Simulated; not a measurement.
A periodic cell of InP (zinc blende) whose third vector is tilted, so that it holds one planar fault; atoms relaxed along the normal.

```xyz
16
Lattice="5.9600 0.0000 0.0000 0.0000 4.2144 0.0000 0.0000 0.3512 16.8574" Properties=species:S:1:pos:R:3 pbc="T T T"
In     0.0000     0.0000    15.8084
P      1.4900     0.0000     1.0425
In     2.9800     2.1072     1.0490
P      4.4700     2.1072    15.8150
In     0.0000     0.0000     3.1543
P      1.4900     0.0000     5.2631
In     2.9800     2.1072     5.2670
P      4.4700     2.1072     3.1571
In     0.0000     0.0000     7.3724
P      1.4900     0.0000     9.4821
In     2.9800     2.1072     9.4850
P      4.4700     2.1072     7.3753
In     0.0000     0.0000    11.5904
P      1.4900     0.0000    13.7003
In     2.9800     2.1072    13.7031
P      4.4700     2.1072    11.5943
```

k-points: Γ-centred 5×6×2 mesh; occupations: Fermi-Dirac, 0.050 eV; spin polarisation not allowed. No spin-orbit coupling.

Problem. By how much is the crystal slipped, and what fault energy does PBE run with an electronic-structure code give against the unslipped cell?

Solution. On the {110} plane the upper crystal moved by 1/12 of 1/2<110>, a shift of (0.00, 0.35) Å; the fault energy is 44 mJ/m² at the held height of the stack.
